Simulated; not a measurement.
## Be2C, pressure series

The parent structure is Be2C (space group Fm-3m, No. 225; a = 4.328 Å).

Cell and atoms are relaxed at each pressure.

All numbers come from PBE, no spin-orbit coupling.

```tsv
change	smallest direct gap	electron mass	shortest interatomic distance
base	4.14 eV	0.69 mₑ along k, 0.23 mₑ across (at X)	1.874 Å
pressure −2 GPa	4.12 eV	0.69 mₑ along k, 0.23 mₑ across (at X)	1.881 Å
pressure −1 GPa	4.13 eV	0.69 mₑ along k, 0.23 mₑ across (at X)	1.877 Å
pressure 0.9 GPa	4.15 eV	0.69 mₑ along k, 0.23 mₑ across (at X)	1.872 Å
pressure 2.1 GPa	4.16 eV	0.70 mₑ along k, 0.23 mₑ across (at X)	1.868 Å
pressure 4.5 GPa	4.18 eV	0.70 mₑ along k, 0.23 mₑ across (at X)	1.861 Å
pressure 9 GPa	4.21 eV	0.70 mₑ along k, 0.23 mₑ across (at X)	1.849 Å
pressure 15 GPa	4.26 eV	0.70 mₑ along k, 0.23 mₑ across (at X)	1.833 Å
pressure 22.5 GPa	4.31 eV	0.71 mₑ along k, 0.23 mₑ across (at X)	1.816 Å
pressure 30 GPa	4.36 eV	0.71 mₑ along k, 0.23 mₑ across (at X)	1.800 Å
```

Load acts through the strain it causes; cell and atoms are relaxed under it. Effective masses come from finite differences of ±0.01 Å⁻¹. Along k means along the line from Γ to the band edge. Stability against distortions was not tested. No other phases were tried under pressure.
